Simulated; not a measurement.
**bcc Mo (1 1 0) on Si0.875Ge0.125, ordered (0 0 1), B on 2 of 4 substrate sites at each interface (film strained to the substrate, started from cuts of the bulks and a machine-learned relaxation)**

A periodic stack without vacuum, bcc Mo (1 1 0) on Si0.875Ge0.125, ordered (0 0 1), B on 2 of 4 substrate sites at each interface (film strained to the substrate, started from cuts of the bulks and a machine-learned relaxation): substrate slab B4Si30Ge2, film Mo45, surface cells [[-1, 1], [-1, -1]] and [[-4, -1], [-3, -3]], film strained by -5.3 and +0.5 %, outermost planes GeSi/GeSi and Mo/Mo as cut (B then replaces the Ge in these planes), which need not be the usual terminations and can put a slab off its formula.

The start was prepared with a machine-learned potential, and the result is one local minimum, with the in-plane cell held and forces under 0.04 eV/Å; the film can end far from its bulk form.

Method: PBE (plane waves to 420 eV, PAW). No spin–orbit coupling; the runs are not spin-polarised; PBE gaps are too small against experiment. Its k-point mesh 4×4×1, Fermi–Dirac width 0.05 eV.

- interface area: 60.5 Å²
- period: 22.56 Å
- height differences between the outermost single atoms of the two sides at the two interfaces: 0.57 and 0.11 Å (at each, one Mo atom has moved out of its layer towards the substrate, so the layers themselves lie further apart)
- Mo–Si contacts across the interfaces within 1.22 times the sum of covalent radii: 36, mean 2.69 Å
- B–Mo contacts across the interfaces within 1.22 times the sum of covalent radii: 15, mean 2.37 Å

```xyz
81
Lattice="7.7790 0.0015 0.0027 0.0000 7.7788 0.1605 0.0493 2.5002 22.6198" Properties=species:S:1:pos:R:3 pbc="T T T"
B      3.6081     3.8535     1.0147
B      0.3938     7.7368     1.0857
Si     3.4817     8.0061     1.4215
Si     0.5014     4.1645     1.3400
Ge     3.9146     3.8847     6.1720
Ge    -0.0044     7.7295     6.2578
Si     3.8947     7.8077     6.3359
Si     0.0076     3.9765     6.2519
Si     3.8789     2.3019     2.2737
Si     0.0362     6.2904     2.3948
Si     4.7242     5.6849     1.5099
Si    -0.0423     1.8186     1.8497
Si     5.9231     2.0100     3.4309
Si     2.1334     5.9378     3.4751
Si     1.8314     2.0388     3.4437
Si     5.8219     5.8749     3.5480
Si     5.7622     7.8128     4.8982
Si     1.8872     3.9836     4.8090
Si     2.0096     7.8288     4.8943
Si     5.9305     3.9185     4.8313
B      3.7384     3.2998    11.2538
B      0.2520     7.4558    11.3787
Si     3.6519     8.9733    11.1158
Si    -0.2683     5.3588    10.8255
Si     3.9069     1.9204     7.5775
Si     0.0392     5.8035     7.7524
Si     3.9497     5.8221     7.6500
Si    -0.1892     1.9575     7.4507
Si     5.7908     1.8553     9.0524
Si     2.0715     5.7049     9.0784
Si     1.7946     1.9043     8.6356
Si     5.8584     5.8071     9.1115
Si     5.9753     7.6712    10.7173
Si     2.0487     3.5776    10.2511
Si     1.8003     7.7962    10.2148
Si     5.6831     3.6779    10.6232
Mo     7.1557     9.0178    12.9521
Mo     4.6214     2.1083    13.0140
Mo     7.1065     6.4253    13.0735
Mo     4.5590     7.2574    12.8850
Mo     7.1773     3.8194    12.7990
Mo     1.9260     8.0657    12.8892
Mo     4.5603     4.7135    12.8754
Mo     1.9291     5.5415    11.9129
Mo     2.0034     2.9485    12.8106
Mo     5.8893     2.9269    15.1451
Mo     3.2359     3.7978    15.0921
Mo     5.8606     8.0912    15.2658
Mo     3.2674     8.9578    15.2537
Mo     5.8388     5.4881    15.1993
Mo     0.6696     2.0500    15.0540
Mo     3.2426     6.3688    15.1432
Mo     0.6971     7.2308    15.2172
Mo     0.6922     4.6532    15.1329
Mo     4.5586     4.5991    17.4391
Mo     1.9743     5.4505    17.4319
Mo     4.5430     2.0075    17.3754
Mo     1.9689     2.8607    17.3854
Mo     4.5474     7.1833    17.4706
Mo     7.1781     3.7148    17.4151
Mo     1.9627     8.0504    17.5192
Mo     7.1663     8.9122    17.5237
Mo     7.1701     6.3155    17.4724
Mo     3.2296     6.2735    19.7489
Mo     0.6595     7.1363    19.7870
Mo     3.2789     3.6852    19.7095
Mo     0.6672     4.5471    19.7093
Mo     3.2449     8.8672    19.8096
Mo     5.8254     5.3965    19.6882
Mo     0.6854     9.7162    19.8580
Mo     5.8789     2.8088    19.6851
Mo     5.8889     7.9987    19.7377
Mo     2.3261     8.3462    23.5591
Mo     7.2448     8.7567    22.2389
Mo     2.0049     5.5658    22.0391
Mo     7.0877     6.1334    21.9300
Mo     1.9617     2.8325    21.8616
Mo     4.6132     7.1201    21.8730
Mo     7.1338     3.6172    21.9452
Mo     4.4879     4.5178    22.1235
Mo     4.6589     9.6793    21.9895
```
